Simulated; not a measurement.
Antifluorite Li2S was calculated with LDA (PAW).

Settings: plane-wave cutoff 520 eV, 10×10×10 k mesh, Fermi–Dirac smearing 0.01 eV, scalar-relativistic PAW data made under PBE.

The cell has the measured lattice: a = b = c = 5.7098 Å, α = β = γ = 90.00°.

Q: Give the computed band gap and smallest direct gap on the k points sampled.

A: 
band gap: 3.17 eV (indirect)
smallest direct gap on the k points sampled: 4.02 eV

Note: cell and atoms aren't relaxed at this level (pressure -3.0 GPa).

Computed values are for the static lattice.

It cost about 7 core-seconds (a rough figure) of CPU time.

The program is a first-principles code.
